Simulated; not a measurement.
In a bare wurtzite AlN nanowire along [0001], 12 atoms a period, the lowest empty band has its minimum at Γ and lies 0.018 eV higher 0.0398 Å⁻¹ away along the axis.

All values below come from PBE (plane waves to 420 eV, PAW). Mesh 1×1×6. No spin polarisation, so a magnetic state wasn't tested. One-dimensional cell, images about 11 Å apart. An idealised model, cut from the bulk lattice. It keeps the symmetry and period of its start, so it need not be a minimum against all distortions.

Estimate the electron mass along the axis.

For a parabola ΔE = ħ²Δk²/2m, and ħ²/2mₑ = 3.810 eV Å². So m/mₑ = 3.810 × 0.0398²/0.018 = 0.34. The curvature over a step a third as long gives 0.34; the band is close to a parabola here.
